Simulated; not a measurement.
The reference is a 24-atom supercell of AlN in the wurtzite structure (space group P6_3mc, No. 186; a = 3.114 Å, c = 4.983 Å) at its relaxed geometry.

Calculations: PBEsol (plane waves to 420 eV, PAW, no spin-orbit coupling), earlier PAW set.

Base values:

```
Quantity               Result
--------------------  -------
Pressure              0.0 GPa
Gap of the supercell  4.10 eV
```

It is then changed as follows: a neutral H interstitial (started 1.83 Å from the nearest host atom), atoms relaxed at fixed cell, starting from a slightly rattled geometry.

Question: Estimate the effect on the final site of the added atom.

Answer: The final site of the added atom comes out as 3 Al at 1.95 Å (trigonal pyramidal).

Question: Predict the new total moment of the cell.

Answer: The total moment of the cell comes out as 1.0 μB.

Question: Estimate the effect on the pressure.

Answer: The pressure goes from zero to 1.7 GPa.

Question: Estimate the effect on the largest displacement of a host atom from its site in the perfect cell.

Answer: The largest displacement of a host atom from its site in the perfect cell amounts to 0.04 Å.

Question: Predict the new gap of the supercell.

Answer: The gap of the supercell falls by 4.00 eV (4.10 eV → 0.10 eV).

The magnetic state is the one reached from the starting moments; the real material's order can differ, and small cells can't hold many antiferromagnetic ones. The cell is small, so the values are those of an ordered compound at a high defect concentration; dilute-limit values will differ. Where the two band edges lie in opposite spin channels, the gap is a spin-flip gap. The defect cell is spin-polarised and ends with 1.0 μB.

The program is a code for electronic structure.
